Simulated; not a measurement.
Worked example: dielectric-response calculation of CaSe (Fm-3m, 2 atoms in the cell).

Computed with LDA (PW92), default PAW files made with PBE (plane waves).

```xyz
2
Lattice="0.0000 2.9748 2.9748 2.9748 0.0000 2.9748 2.9748 2.9748 0.0000" Properties=species:S:1:pos:R:3 pbc="T T T"
Ca     0.0000     0.0000     0.0000
Se     2.9748     2.9748     2.9748
```

Reference input (self-consistent single point, DFT, LDA (PW92), plane waves, default PAW files made with PBE): basis.ecutwfc = 420 eV; kpoints.mp_grid.grid = 7 7 7; hamiltonian.xc = lda; hamiltonian.pseudopotentials = {kind: paw} (the program's default PAW files); scf.occupations.method = fermi_dirac; scf.occupations.width = 0.05 eV. This run's input differs from it in these lines:

Input:
```diff
@@ -9,3 +9,3 @@
 basis:
-  ecutwfc: 420.0
+  ecutwfc: 545.0
 kpoints:
@@ -19,8 +19,4 @@
   occupations:
-    method: fermi_dirac
-    width: 0.05
-output:
-  forces: true
-  eigenvalues: true
-  stress: true
+    method: fixed
+dielectric: {}
```

Output (repeated stretches shortened):

```
SCF iter   1: F=—  HF=-7160.040517 eV  |F-HF|=—  |Δ(HF+E_count)|=         —  Δρ=4.76e-3  dr2=6.35e-3  ethr=1.77e-3  ⟨swp⟩=4.1  Hψ=3309  notcnv=0  defer=16
all-band conjugate gradients solve this SCF's bands
preconditioner: auto → none
SCF iter   2: F=—  HF=-7160.039077 eV  |F-HF|=—  |Δ(HF+E_count)|=   1.44e-3  Δρ=2.29e-3  dr2=1.28e-3  ethr=2.44e-5  ⟨swp⟩=3.0  Hψ=1593  notcnv=0  defer=76
SCF iter   3: F=—  HF=-7160.038949 eV  |F-HF|=—  |Δ(HF+E_count)|=   1.28e-4  Δρ=4.44e-4  dr2=8.50e-5  ethr=4.91e-6  ⟨swp⟩=2.0  Hψ=866  notcnv=0  defer=72
   [... lines left out ...]
SCF iter   5: F=—  HF=-7160.038919 eV  |F-HF|=—  |Δ(HF+E_count)|=   5.04e-6  Δρ=1.88e-5  dr2=1.63e-7  ethr=4.51e-8  ⟨swp⟩=2.0  Hψ=1200  notcnv=0  defer=7
SCF iter   6: F=—  HF=-7160.038920 eV  |F-HF|=—  |Δ(HF+E_count)|=   4.74e-7  Δρ=5.46e-6  dr2=9.10e-9  ethr=6.28e-10  ⟨swp⟩=2.0  Hψ=1198  notcnv=0
SCF iter   7: F=—  HF=-7160.038920 eV  |F-HF|=—  |Δ(HF+E_count)|=   2.01e-9  Δρ=9.57e-7  dr2=2.48e-10  ethr=3.50e-11  ⟨swp⟩=3.0  Hψ=1187  notcnv=0
SCF iter   8: F=-7160.038920 eV  HF=-7160.038920 eV  |F-HF|=9.09e-13  |Δ(HF+E_count)|=  3.46e-11  Δρ=7.23e-8  dr2=1.66e-12  ethr=1.00e-12  ⟨swp⟩=4.0  Hψ=2243  notcnv=0
SCF 1 converged in 8 iterations: F = -7160.038920 eV  dr2 = 1.66e-12
DFPT response loops at Γ: preconditioner auto → none (the input reference at scf.mixing.eps_inf says where Resta's filter doesn't serve); β = 0.50 …
── the response to a field inside a basis, on 8×8×8 k-points: an SCF that follows is theirs, and a resumed run solves both again ──
Crystal: 2 atoms, lattice volume = 52.651 Å³
Bands: 14, of which v1, the nominal top of the filled ones, is band 13 counted from 1 (12 counted from 0)
k-points: 60 of 512 (irreducible under 12 space group operations)
Initial density: handed on by an earlier stage of this run
Initial wavefunctions: pseudopotential atomic-orbital guess (no wavefunctions were taken with the density)
Eigensolver: Dense (60 Hₖ)
   [... lines left out ...]
Free energy (F): -7160.038920 eV
Fermi energy:    6.610153 eV
   [... lines left out ...]
         0.00000   -0.00000    2.38186
    site 1:
        -2.38186   -0.00000   -0.00000
         0.00000   -2.38186    0.00000
        -0.00000    0.00000   -2.38186
  Z* charge neutrality: 5.772e-4 e pre-enforcement
  solved inside a basis spanned on kpoints, on 8×8×8 k-points, its susceptibility summed on 12×12×12: ε∞ is read to err by 1.5e-2, Z* by 1.7e-2 e (field_mesh …
```

The ground state converged in 8 iterations; a second SCF, for the response on 8×8×8 k-points, took 3 more.

Summary of the result:
- Free energy E − TS (on the zero of these files): -7160.0389 eV
- Top of the valence band (on the code's own zero): 6.61 eV
- Gap on the k-point mesh: 1.98 eV
- ε∞, ions clamped, solved on 8×8×8 k-points with the susceptibility summed on 12×12×12 (xx, yy, zz): 5.80, 5.80, 5.80
- Born charges from the same response calculation (mean of the diagonal, e): Ca 2.38, Se -2.38

The starting cell has typed, rounded lattice constants, without a prior relaxation at this level. Its lattice was rescaled by up to half a per cent.

Cost on one core of a shared machine: roughly 40 s.
